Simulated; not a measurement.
## SnS (space group Cmcm, No. 63; a molecular crystal)

```xyz
4
Lattice="2.0273 -5.6737 0.0000 2.0273 5.6737 0.0000 0.0000 0.0000 4.0599" Properties=species:S:1:pos:R:3 pbc="T T T"
Sn     2.0273    -4.2767     1.0150
Sn     2.0273     4.2767     3.0449
S      2.0273    -1.6781     1.0150
S      2.0273     1.6781     3.0449
```

Calculations: unnamed code, PBE-D3(BJ), PAW, cutoff 420 eV, spin-orbit coupling left out, earlier PAW set. k-mesh 9×9×8 (Γ-centred); smearing 0.05 eV (Fermi–Dirac).

```yaml
volume_per_atom: 23.35 Å³
density: 5.36 g/cm³
band_gap: 0.18 eV, indirect, C₀ → Y
electron_mass: 1.3 mₑ along a, 0.074 mₑ along b, 0.70 mₑ along c
hole_mass: 0.15 mₑ along a, 0.80 mₑ along b, 0.051 mₑ along c
total_energy: -3463.957 eV/atom (σ→0; compares only within this code and set-up)
```

Effective masses come from finite differences of ±0.01 Å⁻¹. Stability against distortions was not tested. A zero or small gap of SnS can be the functional's error rather than a property of the material.
